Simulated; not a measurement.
The starting structures come from a database of crystals and need not be the phases stable at ambient conditions.

 Where the default PAW files enter, the runs use the earlier of the program's two default sets.

**Evanescent states of Na$_{2}$PdC$_{2}$ (P-3m1, not sure to be the ambient phase, 5 atoms a cell, 18.6 Å³ an atom, -2 GPa at this level) along the normal of (110)**

Level of theory: PBEsol (plane waves, PAW).

The gap is the functional's own. No spin-orbit coupling. Mid-gap values are interpolated on the energy grid.

Energies count from the valence-band top; κ is the least over a 6×4 mesh across the current.

```
E (eV)  κ (1/Å)  where
------  -------  -----
0.03      0.146  off Γ
0.09      0.154  off Γ
0.15      0.154  off Γ
0.21      0.153  off Γ
0.27      0.151  off Γ
0.33      0.147  off Γ
0.39      0.142  off Γ
0.45      0.135  off Γ
0.51      0.126  off Γ
0.57      0.116  off Γ
0.63      0.103  off Γ
0.69      0.086  off Γ
0.75      0.062  off Γ
0.81      0.009  off Γ
```

Question: How thick must the barrier be to attenuate the transmission by 10^4 when the electrodes' Fermi level lies at 0.15 eV, and what attenuation does that film give at 0.21 eV?

Answer: d = 4 ln 10 / (2 × 0.154) = 29.9 Å. At 0.21 eV it gives 4 × 0.153/0.154 = 4.0 decades.
